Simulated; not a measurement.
Worked example: self-consistent single point of a (110) slab of W (cut from a parent of space group no. 229; 5 atoms in the cell) in the unnamed code.

Computed with PBE, PAW files (plane waves; the unnamed code).

```
CELL_PARAMETERS angstrom
      2.72296     0.00000     0.00000
     -3.63061     2.56723     0.00000
      0.00000     0.00000    22.89318
ATOMIC_POSITIONS crystal
  W  0.00000 0.00000 0.30577
  W  0.00000 0.50000 0.40288
  W  0.00000 0.00000 0.50000
  W  0.00000 0.50000 0.59712
  W  0.00000 0.00000 0.69423
```

Reference input (self-consistent single point, DFT, PBE, plane waves, PAW files): basis.ecutwfc = 420 eV; kpoints.mp_grid.grid = 10 10 1; hamiltonian.xc = pbe; hamiltonian.pseudopotentials = {kind: paw} (the program's default PAW files); scf.occupations.method = fermi_dirac; scf.occupations.width = 0.1 eV. This run's input differs from it in these lines:

Unnamed-code input:
```diff
@@ -12,3 +12,3 @@
 basis:
-  ecutwfc: 420.0
+  ecutwfc: 505.0
 kpoints:
```

The program printed (abridged):

```
SCF iter   1: F=—  HF=-51928.618586 eV  |F-HF|=—  |Δ(HF+E_count)|=         —  Δρ=4.77e-2  dr2=1.76e1  ethr=3.10e-3  ⟨swp⟩=8.3  Hψ=13870  notcnv=0  defer=14
all-band conjugate gradients solve this SCF's bands
automatic band count: the SCF goes on with 49 bands, as 42 were too few: the levels above may hold too much charge
preconditioner: auto → LDOS
SCF iter   2: F=—  HF=-51927.097412 eV  |F-HF|=—  |Δ(HF+E_count)|=    1.52e0  Δρ=2.46e-2  dr2=2.23e0  ethr=3.10e-3  ⟨swp⟩=3.6  Hψ=3962  notcnv=0  defer=51
   [... lines left out ...]
SCF iter   6: F=—  HF=-51926.726467 eV  |F-HF|=—  |Δ(HF+E_count)|=   2.43e-4  Δρ=1.64e-4  dr2=3.53e-4  ethr=3.88e-6  ⟨swp⟩=2.2  Hψ=2064  notcnv=0  defer=51
SCF iter   7: F=—  HF=-51926.726462 eV  |F-HF|=—  |Δ(HF+E_count)|=   5.37e-6  Δρ=7.85e-5  dr2=2.08e-5  ethr=5.05e-7  ⟨swp⟩=2.0  Hψ=1786  notcnv=0  defer=51
SCF iter   8: F=—  HF=-51926.726335 eV  |F-HF|=—  |Δ(HF+E_count)|=   1.27e-4  Δρ=1.87e-5  dr2=2.80e-6  ethr=2.98e-8  ⟨swp⟩=2.5  Hψ=2252  notcnv=0  defer=51
SCF iter   9: F=-51926.726335 eV  HF=-51926.726335 eV  |F-HF|=1.65e-8  |Δ(HF+E_count)|=   2.93e-7  Δρ=5.77e-6  dr2=4.15e-8  ethr=1.43e-10  ⟨swp⟩=13.1  Hψ=8441  notcnv=0
SCF 1 converged in 9 iterations: F = -51926.726335 eV  dr2 = 4.15e-8
Free energy (F): -51926.726335 eV
Internal energy: -51926.588574 eV  (E = F + TS)
E sigma→0 (E₀):  -51926.657455 eV
Entropy (-TS):   -0.137761 eV (-27.552 meV/atom)
Fermi energy:    8.729155 eV
--- Forces (eV/Å), atoms counted from 1 ---
  atom   1  W      0.00000000    -0.00000000     0.12929980
  atom   2  W     -0.00000000     0.00000000    -0.69530647
  atom   3  W      0.00000000     0.00000000     0.00000000
  atom   4  W      0.00000000    -0.00000000     0.69530647
  atom   5  W     -0.00000000     0.00000000    -0.12929980
--- Stress (GPa, compression-positive) ---
        0.506642      -0.739934       0.000000
       -0.739934      -0.016571       0.000000
        0.000000       0.000000       1.943721
  P = ⅓ Tr σ = 0.8113 GPa (8.113 kbar)
  The stress holds the Pulay correction. Without it, at fixed plane waves, as pw.x and ABINIT print it: P = 0.8038 GPa
```

The run converged in 9 iterations. Against the reference run the free energy falls by 1.3 meV/atom and the largest force stays at 0.695 eV/Å.

The starting cell has typed, rounded lattice constants, without a prior relaxation at this level. The slab is cut from that crystal, and its faces are unrelaxed. Its lattice was rescaled by up to half a per cent. Spin-orbit coupling is off. Spin polarisation is off.
